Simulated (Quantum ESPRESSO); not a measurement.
# A self-consistent single point of In₅Bi₃ (I4/mcm, 16 atoms in the cell) with Quantum ESPRESSO

Method of the run: PBEsol, PseudoDojo standard norm-conserving (PBESOL) pseudopotentials (plane waves; Quantum ESPRESSO).

Input as run:

```fortran
&control
  calculation = 'scf'
  prefix = 'pwscf'
  outdir = './tmp/'
  pseudo_dir = './'
  tprnfor = .true.
  tstress = .true.
/
&system
  ibrav = 0
  nat = 16
  ntyp = 2
  ecutwfc = 70
  occupations = 'smearing'
  smearing = 'fermi-dirac'
  degauss = 0.0073499
/
&electrons
  conv_thr = 1e-10
  mixing_beta = 0.5
/
ATOMIC_SPECIES
In   114.8180  In.upf
Bi   208.9804  Bi.upf
ATOMIC_POSITIONS crystal
In    0.5000000000    0.5000000000    0.0000000000
In    0.0000000000    0.0000000000    0.0000000000
In    0.3119700000    0.8119700000    0.7924000000
In    0.6880300000    0.1880300000    0.2076000000
In    0.8119700000    0.0195700000    0.5000000000
In    0.1880300000    0.9804300000    0.5000000000
In    0.0195700000    0.5195700000    0.2076000000
In    0.9804300000    0.4804300000    0.7924000000
In    0.5195700000    0.3119700000    0.5000000000
In    0.4804300000    0.6880300000    0.5000000000
Bi    0.7500000000    0.7500000000    0.0000000000
Bi    0.2500000000    0.2500000000    0.0000000000
Bi    0.3507800000    0.8507800000    0.2015600000
Bi    0.6492200000    0.1492200000    0.7984400000
Bi    0.8507800000    0.6492200000    0.5000000000
Bi    0.1492200000    0.3507800000    0.5000000000
K_POINTS automatic
3 3 3  0 0 0
CELL_PARAMETERS angstrom
  -4.2125150000     4.2125150000     6.7367100000
   4.2125150000    -4.2125150000     6.7367100000
   4.2125150000     4.2125150000    -6.7367100000
```

The program printed (abridged):

```
     Message from routine setup:
     using ibrav=0 with symmetry is DISCOURAGED, use correct ibrav instead
     G-vector sticks info
     --------------------
     sticks:   dense  smooth     PW     G-vecs:    dense   smooth      PW
     Sum        6389    6389   1713               255347   255347   35543

     bravais-lattice index     =            0
     lattice parameter (alat)  =      16.9943  a.u.
     unit-cell volume          =    3226.9138 (a.u.)^3
     number of atoms/cell      =           16
     number of atomic types    =            2
     number of electrons       =       220.00
     number of Kohn-Sham states=          132
     kinetic-energy cutoff     =      70.0000  Ry
     charge density cutoff     =     280.0000  Ry
     scf convergence threshold =      1.0E-10
     mixing beta               =       0.5000
     number of iterations used =            8  plain     mixing
     Exchange-correlation= PBESOL
                           (   1   4  10   8   0   0   0)

     crystal axes: (cart. coord. in units of alat)
               a(1) = (  -0.468422   0.468422   0.749107 )
               a(2) = (   0.468422  -0.468422   0.749107 )
               a(3) = (   0.468422   0.468422  -0.749107 )

     reciprocal axes: (cart. coord. in units 2 pi/alat)
               b(1) = (  0.000000  1.067413  0.667461 )
               b(2) = (  1.067413  0.000000  0.667461 )
               b(3) = (  1.067413  1.067413  0.000000 )

     ./In.upf
     Pseudo is Norm-conserving + core correction, Zval = 13.0
     Using radial grid of 1940 points,  6 beta functions with:

     ./Bi.upf
     Pseudo is Norm-conserving + core correction, Zval = 15.0
     Using radial grid of 1474 points,  8 beta functions with:

     atomic species   valence    mass     pseudopotential
     In               13.00   114.81800     In( 1.00)
     Bi               15.00   208.98040     Bi( 1.00)

   [... lines left out ...]
        11        Bi     tau(  11) = (   0.0000000   0.0000000   1.1236605  )
        12        Bi     tau(  12) = (   0.0000000   0.0000000   0.3745535  )
        13        Bi     tau(  13) = (   0.3286263  -0.1397959   0.7491070  )
        14        Bi     tau(  14) = (   0.1397959   0.6082181   0.0000000  )
        15        Bi     tau(  15) = (   0.1397959   0.3286263   0.7491070  )
        16        Bi     tau(  16) = (   0.3286263   0.1397959   0.0000000  )

     number of k points=     6  Fermi-Dirac smearing, width (Ry)=  0.0073
                       cart. coord. in units 2pi/alat
        k(    1) = (   0.0000000   0.0000000   0.0000000), wk =   0.0740741
        k(    2) = (   0.3558044   0.3558044   0.0000000), wk =   0.2962963
        k(    3) = (   0.3558044   0.0000000   0.2224871), wk =   0.5925926
        k(    4) = (   0.7116088   0.3558044   0.2224871), wk =   0.5925926
        k(    5) = (  -0.0000000  -0.0000000   0.4449743), wk =   0.1481481
        k(    6) = (  -0.0000000   0.7116088  -0.0000000), wk =   0.2962963

     Dense  grid:   255347 G-vectors     FFT dimensions: (  96,  96,  96)

     Initial potential from superposition of free atoms

     starting charge     219.9603, renormalised to     220.0000
     Self-consistent Calculation

     iteration #  1     ecut=    70.00 Ry     beta= 0.50
     Davidson diagonalization with overlap
     ethr =  1.00E-02,  avg # of iterations =  3.2

     Threshold (ethr) on eigenvalues was too large:
     Diagonalizing with lowered threshold

     Davidson diagonalization with overlap
     ethr =  3.29E-05,  avg # of iterations =  9.3

     total energy              =   -2306.07314228 Ry
     estimated scf accuracy    <       0.07933305 Ry

     iteration #  2     ecut=    70.00 Ry     beta= 0.50
     Davidson diagonalization with overlap
     ethr =  3.61E-05,  avg # of iterations =  2.0

     total energy              =   -2306.08372683 Ry
     estimated scf accuracy    <       0.01056805 Ry

     iteration #  3     ecut=    70.00 Ry     beta= 0.50
     Davidson diagonalization with overlap
     ethr =  4.80E-06,  avg # of iterations =  2.7

     total energy              =   -2306.08462615 Ry
     estimated scf accuracy    <       0.00739945 Ry

   [... 7 blocks of this kind left out ...]

     iteration # 11     ecut=    70.00 Ry     beta= 0.50
     Davidson diagonalization with overlap
     ethr =  3.51E-13,  avg # of iterations =  4.8

     total energy              =   -2306.08617304 Ry
     estimated scf accuracy    <          1.7E-10 Ry

     iteration # 12     ecut=    70.00 Ry     beta= 0.50
     Davidson diagonalization with overlap
     ethr =  1.00E-13,  avg # of iterations =  2.3
     End of self-consistent calculation

          k = 0.0000 0.0000 0.0000 ( 31961 PWs)   bands (ev):

   -12.7244 -12.7216 -12.7113 -12.7108 -12.7108 -12.7105 -12.7056 -12.7036
   -12.6998 -12.6998 -12.6831 -12.6831 -12.6828 -12.6771 -12.6702 -12.6702
   -12.6685 -12.6674 -12.6674 -12.6650 -12.6650 -12.6645 -12.6636 -12.6600
   -12.6600 -12.6598 -12.6587 -12.6565 -12.6562 -12.6562  -4.6934  -4.6423
    -4.6405  -4.6236  -4.6236  -4.6200  -4.6150  -4.6110  -4.6093  -4.6051
    -4.6051  -4.5883  -4.5883  -4.5678  -4.5626  -4.5557  -4.5502  -4.5502
    -4.5400  -4.5359  -4.5229  -4.5158  -4.5158  -4.5128  -4.5028  -4.5028
    -4.4951  -4.4950  -4.4851  -4.4851  -4.4845  -4.4845  -4.4675  -4.4673
    -4.4631  -4.4611  -4.4592  -4.4565  -4.4459  -4.4459  -4.4457  -4.4317
    -4.4317  -4.4280  -4.4234  -4.4175  -4.4175  -4.4104  -4.4013  -4.4013
    -1.9129  -0.7739  -0.7127  -0.5959  -0.5220  -0.5220   3.7600   3.7811
     3.9895   3.9895   4.0901   4.3371   4.4458   4.8991   4.8991   5.7112
     7.7173   7.7173   8.1574   8.3380   8.3647   8.4813   8.8320   8.8320
     9.1676   9.1676   9.4869   9.7451   9.9416   9.9416  10.3148  10.5419
    10.5517  10.5517  10.8144  11.0315  11.6254  11.8601  12.1474  12.1474
    12.1487  12.1876  12.1876  12.2030  12.5808  12.5808  12.5826  12.8064
    12.8064  12.8124  13.2852  13.5185

          k = 0.3558 0.3558 0.0000 ( 31900 PWs)   bands (ev):

   -12.7233 -12.7226 -12.7112 -12.7110 -12.7108 -12.7106 -12.7049 -12.7044
   -12.7007 -12.7004 -12.6830 -12.6830 -12.6801 -12.6790 -12.6699 -12.6681
   -12.6675 -12.6667 -12.6664 -12.6662 -12.6656 -12.6644 -12.6634 -12.6620
   -12.6614 -12.6587 -12.6584 -12.6573 -12.6565 -12.6561  -4.6889  -4.6570
    -4.6494  -4.6265  -4.6207  -4.6194  -4.6120  -4.6117  -4.6114  -4.5996
    -4.5947  -4.5927  -4.5845  -4.5828  -4.5760  -4.5608  -4.5376  -4.5375
    -4.5279  -4.5234  -4.5217  -4.5130  -4.5108  -4.5090  -4.5000  -4.4911
    -4.4861  -4.4844  -4.4840  -4.4835  -4.4820  -4.4804  -4.4780  -4.4776
    -4.4728  -4.4677  -4.4621  -4.4593  -4.4572  -4.4536  -4.4452  -4.4432
    -4.4400  -4.4346  -4.4276  -4.4237  -4.4184  -4.3996  -4.3901  -4.3891
   [... lines left out ...]
     the Fermi energy is     9.8344 ev
!    total energy              =   -2306.08617304 Ry
   [... lines left out ...]
     atom    4 type  1   force =    -0.00134994   -0.00134994    0.00191882
     atom    5 type  1   force =    -0.00134994    0.00134994   -0.00191882
     atom    6 type  1   force =     0.00134994   -0.00134994    0.00191882
     atom    7 type  1   force =    -0.00134994   -0.00134994   -0.00191882
     atom    8 type  1   force =     0.00134994    0.00134994    0.00191882
     atom    9 type  1   force =     0.00134994   -0.00134994   -0.00191882
     atom   10 type  1   force =    -0.00134994    0.00134994    0.00191882
     atom   11 type  2   force =     0.00000000    0.00000000    0.00000000
     atom   12 type  2   force =     0.00000000    0.00000000    0.00000000
     atom   13 type  2   force =     0.00013229    0.00013229   -0.00000000
     atom   14 type  2   force =    -0.00013229   -0.00013229   -0.00000000
     atom   15 type  2   force =    -0.00013229    0.00013229    0.00000000
     atom   16 type  2   force =     0.00013229   -0.00013229    0.00000000

     Total force =     0.007665     Total SCF correction =     0.000023

          total   stress  (Ry/bohr**3)                   (kbar)     P=      -25.47
  -0.00019226  -0.00000000   0.00000000          -28.28       -0.00        0.00
  -0.00000000  -0.00019226   0.00000000           -0.00      -28.28        0.00
   0.00000000   0.00000000  -0.00013485            0.00        0.00      -19.84

   JOB DONE.
```

The run converged in 12 iterations.

The starting cell comes from a database of computed structures (which also holds hypothetical and non-ambient phases and stackings), without a prior relaxation at this level.

Cost on one core of a shared machine: roughly 30 min.
